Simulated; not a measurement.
Base system: BN in the zinc blende structure (space group F-43m, No. 216; a = 3.625 Å). Axes: x, y, z lie along the cube axes.

All numbers come from Kohn–Sham DFT with the PBE functional, run with PAW and 420 eV plane waves, spin-orbit coupling left out.

Strains are applied to the cell and any free atomic positions relax.

One change was made to it. Results:

```csv
quantity,base,after
energy relative to the base (free energy F),0 meV/atom,+3.2 meV/atom
"pressure (mean of the normal stresses, compression positive)",0.00 GPa,-5.38 GPa
"valley order (the lowest conduction-band minima on the path, energy above the VBM, named in the base's zone)",X along ⟨100⟩ 4.46 eV,X along [010] 4.31 eV; X along [001] 4.57 eV
```

Task: What was done to the base?
A. uniaxial strain ε_zz = −0.50 %
B. uniaxial strain ε_zz = +2.50 %
C. uniaxial strain ε_zz = −1.00 %
D. uniaxial strain ε_zz = +1.50 %
E. uniaxial strain ε_zz = +0.50 %

Result: D, uniaxial strain ε_zz = +1.50 %. For comparison, the valley order in the other runs: uniaxial strain ε_zz = −1.00 % gives X along [001] 4.29 eV; X along [100] 4.47 eV; uniaxial strain ε_zz = −0.50 % gives X along [001] 4.38 eV; X along [100] 4.46 eV; uniaxial strain ε_zz = +2.50 % gives X along [010] 4.22 eV; X along [001] 4.63 eV; uniaxial strain ε_zz = +0.50 % gives X along [010] 4.41 eV; X along [001] 4.50 eV.

The levels and masses belong to the bands next to the band gap. Whether these cells are dynamically stable was not tested.
